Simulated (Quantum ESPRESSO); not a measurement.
# Quick settings and what they miss: SnPt3 (Pm-3m, 4 atoms in the cell)

Self-consistent single point.

```yaml
crystal:
  lattice:
    - [4.01840, 0.00000, 0.00000]
    - [0.00000, 4.01840, 0.00000]
    - [0.00000, 0.00000, 4.01840]
  atoms:
    - { symbol: Sn, position: [0.00000, 0.00000, 0.00000] }
    - { symbol: Pt, position: [0.50000, 0.50000, 0.00000] }
    - { symbol: Pt, position: [0.00000, 0.50000, 0.50000] }
    - { symbol: Pt, position: [0.50000, 0.00000, 0.50000] }
```

Method: LDA (PZ), GBRV 1.5 ultrasoft (LDA) pseudopotentials (plane waves; Quantum ESPRESSO 7.5).

Base settings: ecutwfc = 40 Ry; ecutrho = 320 Ry; occupations = smearing; smearing = fd; degauss = 0.0073499 Ry; potentials = {Sn: sn_lda_v1.4.uspp.F.UPF, Pt: pt_lda_v1.4.uspp.F.UPF}; K_POINTS = automatic 7 7 7 0 0 0; conv_thr = 1e-09 Ry; mixing_beta = 0.5.

Tight run (finer mesh or higher cutoff; not a proven limit): ecutwfc: 40 Ry → 56 Ry; ecutrho: 320 Ry → 448 Ry; conv_thr: 1e-09 Ry → 7.3e-11 Ry; K_POINTS: automatic 7 7 7 0 0 0 → automatic 10 10 10 0 0 0. It gave Fermi level (on the code's own zero) 20.46 eV; pressure -7.34 GPa.

Quick runs, as changes from the base:
- A: the base itself
- B: conv_thr: 1e-09 Ry → 7.3e-05 Ry; K_POINTS: automatic 7 7 7 0 0 0 → automatic 4 4 4 0 0 0
- C: ecutwfc: 40 Ry → 24 Ry; ecutrho: 320 Ry → 192 Ry; K_POINTS: automatic 7 7 7 0 0 0 → automatic 1 1 1 0 0 0
- D: ecutwfc: 40 Ry → 32 Ry; ecutrho: 320 Ry → 256 Ry; conv_thr: 1e-09 Ry → 7.3e-06 Ry; K_POINTS: automatic 7 7 7 0 0 0 → automatic 2 2 2 0 0 0
- E: ecutwfc: 40 Ry → 24 Ry; ecutrho: 320 Ry → 192 Ry; K_POINTS: automatic 7 7 7 0 0 0 → automatic 6 6 6 1 1 1
- F: ecutwfc: 40 Ry → 20 Ry; ecutrho: 320 Ry → 160 Ry; K_POINTS: automatic 7 7 7 0 0 0 → automatic 2 2 2 0 0 0

Energies are extrapolated to zero smearing width, which holds to low order in the width alone (under cold and Methfessel-Paxton smearing the free energy itself is taken).

Dashes: pressure of B, D, not trusted under this conv_thr with d or f elements.

The count of work is k-points × plane waves × bands × iterations; it is no time. 

The starting cell comes from a database of computed structures (which also holds hypothetical and non-ambient phases and stackings), without a prior relaxation at this level. Its lattice was rescaled by a random factor within 2.5 % of one. Spin polarisation is off. In the base run, with a pressure of about -8 GPa the cell is away from its equilibrium volume at this level.

| run | energy less tight (meV/atom) | pressure less tight (GPa) | count of work / tight |
|---|---|---|---|
| A | 48.2 | -0.21 | 0.19 |
| B | 41.7 | – | 0.059 |
| C | 4559.5 | -30.98 | 0.0079 |
| D | 14.9 | – | 0.022 |
| E | 1291.7 | -72.87 | 0.046 |
| F | 5077.8 | -239.45 | 0.014 |

Among the runs at the tight run's level, the energy misses run from 14.9 to 5077.8 meV/atom. The smallest, that of D, is no sign of convergence: its cutoff and k-mesh are both coarser than the base's, and their errors partly cancel.
